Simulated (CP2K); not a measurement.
A user runs CP2K on LaP7 (P2_1/c, 32 atoms in the cell) and asks whether the run is sound. The aim is a self-consistent single point with DFT LDA (Pade form), GPW, DZVP-MOLOPT-SR-GTH basis, GTH-PADE potentials (GTH_POTENTIALS).

Cell that was meant: a = 7.0407 Å, b = 11.7472 Å, c = 10.3289 Å, α = 90.00°, β = 129.55°, γ = 90.00°.

Part of the input:

```
    &END QS
    &MGRID
      CUTOFF 500
      REL_CUTOFF 10
      NGRIDS 5
    &END MGRID
    &SCF
```

Output, abridged:

```
 GLOBAL| Method name                                                        CP2K
   [... lines left out ...]
                        No outer SCF

 Extrapolation method: initial_guess

 Number of electrons:                                                        184
 Number of occupied orbitals:                                                 92
 Number of molecular orbitals:                                               121

 Number of orbital functions:                                                468
 Number of independent orbital functions:                                    468
 SCF WAVEFUNCTION OPTIMIZATION

  Step     Update method      Time    Convergence         Total energy    Change
     1 NoMix/Diag. 0.30E+00      -     2.27555234      -316.0362312881 -3.16E+02
     2 Broy./Diag. 0.30E+00      -     0.05527417      -313.2748079351  2.76E+00
     3 Broy./Diag. 0.30E+00      -     0.03866246      -313.0821515073  1.93E-01
     4 Broy./Diag. 0.30E+00      -     0.01608906      -313.0469700648  3.52E-02
     5 Broy./Diag. 0.30E+00      -     0.00202659      -313.0976327720 -5.07E-02
     6 Broy./Diag. 0.30E+00      -     0.00103885      -313.0599909378  3.76E-02
     7 Broy./Diag. 0.30E+00      -     0.00050839      -313.0420744803  1.79E-02
     8 Broy./Diag. 0.30E+00      -     0.00005402      -313.0381865343  3.89E-03
     9 Broy./Diag. 0.30E+00      -     0.00005730      -313.0377118626  4.75E-04
    10 Broy./Diag. 0.30E+00      -     0.00000732      -313.0379380015 -2.26E-04
    11 Broy./Diag. 0.30E+00      -     0.00000281      -313.0380724903 -1.34E-04
    12 Broy./Diag. 0.30E+00      -     0.00000122      -313.0381438741 -7.14E-05
    13 Broy./Diag. 0.30E+00      -     0.00000024      -313.0381636585 -1.98E-05
  *** SCF run converged in    13 steps ***

  Overlap energy of the core charge distribution:               0.00000000239307
  Self energy of the core charge distribution:               -714.42759218994524
  Core Hamiltonian energy:                                    148.67485236127749
  Hartree energy:                                             316.94235206829444
  Exchange-correlation energy:                                -64.22777590051111
  Electronic entropic energy:                                  -0.00000000000000
  Fermi energy:                                                 0.24487257695749

  Total energy:                                              -313.03816365849127
  Total energy (extrapolated to T->0):                       -313.03816365849127

   [... lines left out ...]
 STRESS|                        x                   y                   z
 STRESS|      x       -1.97384831122E+04  -5.59085879324E+01  -2.28392965053E+04
 STRESS|      y       -5.59085879324E+01   9.48445988053E+04   1.72042440441E+03
 STRESS|      z       -2.28392965053E+04   1.72042440441E+03  -1.41141756724E+04
 STRESS| 1/3 Trace                                             2.03306466736E+04
```

Task: Is anything amiss in this input, and did it matter?

Result: The run is not sound. The fault is a REL_CUTOFF that is too low. It sets which level of the multigrid each product of Gaussians is mapped onto; at 10 Ry, many land on grids too coarse for them, though the finest grid (CUTOFF 500) is unchanged. To fix it, raise REL_CUTOFF to 40. The run converged in 13 iterations without an error; against the sound input the free energy drops by 177 meV/atom, the pressure goes from -2.89 to 2.03 GPa, the largest force goes from 0.284 to 6.937 eV/Å and the gap on the mesh hardly changes (1.003 to 0.994 eV).

An input that runs soundly differs in these lines (not the only fix; some lines may just follow from the change or write a value another way):
```diff
-      REL_CUTOFF 10
+      REL_CUTOFF 40
```

With that input, the run converged in 13 iterations: free energy E − TS -8512.5516 eV; top of the valence band (on the code's own zero) 6.40 eV; gap on the k-point mesh 1.00 eV; pressure -2.89 GPa; largest force (vector length) 0.284 eV/Å (DFT LDA (Pade form), GPW, DZVP-MOLOPT-SR-GTH basis, GTH-PADE potentials (GTH_POTENTIALS)).

On the sound input: the starting cell comes from a database of computed structures (which also holds hypothetical and non-ambient phases and stackings), without a prior relaxation at this level. Values carry the incompleteness of an atom-centred basis.
